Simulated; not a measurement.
**Response to strain in HfN**

The reference is HfN in the rock salt structure (space group Fm-3m, No. 225; a = 4.548 Å; relaxed with 0.1 eV smearing). Axes: x, y, z lie along the cube axes.

Strains are applied to the cell and any free atomic positions relax; under biaxial strain the out-of-plane vector relaxes too.

The values are results of plane-wave PAW DFT at the PBE level (unnamed code 420 eV), without spin-orbit coupling, not measurements.

Candidates:
(a) biaxial strain −0.50 %, plane normal [001], relaxed out of plane
(b) biaxial strain +1.00 %, plane normal [001], relaxed out of plane
(c) biaxial strain +2.50 %, plane normal [001], relaxed out of plane

Q: Order them by out-of-plane strain, lowest first.

A: (c) biaxial strain +2.50 %, plane normal [001], relaxed out of plane (-0.93 %), (b) biaxial strain +1.00 %, plane normal [001], relaxed out of plane (-0.38 %), (a) biaxial strain −0.50 %, plane normal [001], relaxed out of plane (+0.19 %)

Whether these cells are dynamically stable was not tested. All final runs are without spin polarisation. An odd electron count without spin: HfN.
